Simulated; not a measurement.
# Uncharged defects in W (bcc): r2SCAN from PBE

Each row is the formation energy of a neutral defect against the perfect crystal and the reservoirs named with it. Values in eV. V_X is an empty X site, X_Y an X atom on a Y site, X_i an atom off the sites. Rows that turn metallic or change their spin order or moment between the two levels are left out.

All numbers come from an electronic-structure code, plane waves with PAW, its PAW set soft_1, cutoff 420 eV, 500 eV for r2SCAN. The structures are at rest with PBE, within the held lattices; other levels are single points on them. Neutral cells; Fermi-Dirac smearing of at most 0.10 eV in the solids, energies taken to zero width. The lattices are those relaxed with PBE, so at other levels the solids can be strained, which adds to the spread. A dispersion term (D3(BJ), or D4 for r2SCAN) was computed beside these levels and is taken off wherever the name lacks it. Space groups of crystals are read within 0.01 Å. Static lattices, no vibrational contributions. The runs are scalar-relativistic, without spin-orbit coupling. The d electrons get no Hubbard U. No correction for cell size.
- Mesh and cell size may move defect energies by 0.1 eV or more (row 1; row 2; row 4; row 5; row 6; row 7; row 8).
- The cell is small for its defects, so this is an ordered compound on the host's lattice rather than an isolated defect (row 3).
- A cell is symmetric and got no random move, so less symmetric positions weren't tried (all rows).
- A relaxation starts from a structure prepared with the learned potential CHGNet (row 1; row 2; row 4; row 5; row 6; row 7; row 8).
- A relaxation runs on a coarser mesh than the energies (row 1; row 2; row 4; row 5; row 6; row 7; row 8).

```
system                                                                  spin state with PBE   PBE      r2SCAN
----------------------------------------------------------------------  -------------------  ----  ----------
1. Zn_W (64 sites; Zn (hcp))                                            solids without spin  1.08        1.13
2. Al_W (64 sites; Al (fcc))                                            solids without spin  0.01       -0.03
3. 2 O_i (16 sites; O_i amid 4 W; O_i amid 4 W; 4.5 Å apart; O2 (gas))  solids without spin  2.13        1.58
4. Sn_W (64 sites; Sn (white tin))                                      solids without spin  1.74  (withheld)
5. V_W (54 sites; V_W amid 8 W)                                         solids without spin  3.33        3.83
6. Cu_W (64 sites; Cu (fcc))                                            solids without spin  1.41        1.61
7. Re_W (64 sites; Re (hcp))                                            solids without spin  0.18        0.14
8. Zr_W (64 sites; Zr (hcp))                                            solids without spin  0.05        0.06
```

Task: What does a linear fit of the r2SCAN value to the PBE value predict for the withheld row, and how well does it hold?

Result: With x = the PBE value and y = the r2SCAN value, the seven complete rows give Σx = 8.19, Σy = 8.32, Σx² = 18.8153, Σxy = 19.6377. The slope is b = (nΣxy − ΣxΣy)/(nΣx² − (Σx)²) = 1.073 and the intercept a = (Σy − bΣx)/n = -0.067 eV. The fitted rows themselves scatter about the line by 0.28 eV (root mean square; median size 0.07), most for row 3 (-0.64). For row 4, x = 1.74 gives y = -0.067 + (1.073) × (1.74) = 1.80 eV. The run itself gives 1.53 eV, so the line misses by 0.27 eV.
